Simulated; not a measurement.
We look at the energy of one form of TiO2 over another. The value is E(A) − E(B), in meV per atom.

A: TiO2 (P2₁/c), 12 atoms in the cell; this is a cell whose start was taken from, or built on, an entry of a structure database, and that this text hasn't matched to a measured one; spin state with PBE: run without spin, k-point mesh 8×8×8 on the run's own vectors.
```
TiO2
1.0
    4.85629     0.00000    -0.02150
    0.00000     4.90533     0.00000
   -0.89289     0.00000     5.02835
Ti O
4 8
Direct
  0.27549   0.44154   0.71776
  0.72451   0.55846   0.28224
  0.72451   0.94154   0.78224
  0.27549   0.05846   0.21776
  0.45047   0.74128   0.95501
  0.54953   0.25872   0.04499
  0.54953   0.24128   0.54499
  0.45047   0.75872   0.45501
  0.06041   0.31838   0.35708
  0.93959   0.68162   0.64292
  0.93959   0.81838   0.14292
  0.06041   0.18162   0.85708
```

B: TiO2 (rutile, P4₂/mnm), 6 atoms in the cell; spin state with PBE: run without spin, k-point mesh 12×8×8 on the run's own vectors.
```yaml
crystal:
  lattice:
    - [0.00000, 0.00000, 2.96367]
    - [4.64356, 0.00000, 0.00000]
    - [0.00000, 4.64356, 0.00000]
  atoms:
    - { symbol: Ti, position: [0.00000, 0.50000, 0.50000] }
    - { symbol: Ti, position: [0.50000, 0.00000, 0.00000] }
    - { symbol: O, position: [0.50000, 0.69488, 0.69488] }
    - { symbol: O, position: [0.50000, 0.30512, 0.30512] }
    - { symbol: O, position: [0.00000, 0.80512, 0.19488] }
    - { symbol: O, position: [0.00000, 0.19488, 0.80512] }
```

Plane-wave PAW calculations with the program, its PAW set soft_1, cutoff 420 eV, 500 eV for r2SCAN. The structures are at rest with PBE; other levels are single points on them. HSE06 runs on coarser k-point meshes, mended by the PBE difference between the two meshes. Neutral cells; Fermi-Dirac smearing of at most 0.05 eV in the solids, energies taken to zero width. The lattices are those relaxed with PBE, so at other levels the solids can be strained, which adds to the spread. A dispersion term (D3(BJ), or D4 for r2SCAN) was computed beside these levels and is taken off wherever the name lacks it. Space groups of crystals are read within 0.01 Å. Nuclei at rest; no vibrational terms. No structure search was made; lower ones may exist.

Q: Predict the value from HSE06.

A: 41 meV/atom for A less B, so TiO2 (rutile, P4₂/mnm) (B) lies lower.

Q: What do the other levels give, and how wide is the spread?

A: 
```tsv
Level	value (meV/atom)	less HSE06
r2SCAN	27	-14
```

The levels shown span 14 meV/atom, from r2SCAN (27) to HSE06 (41).
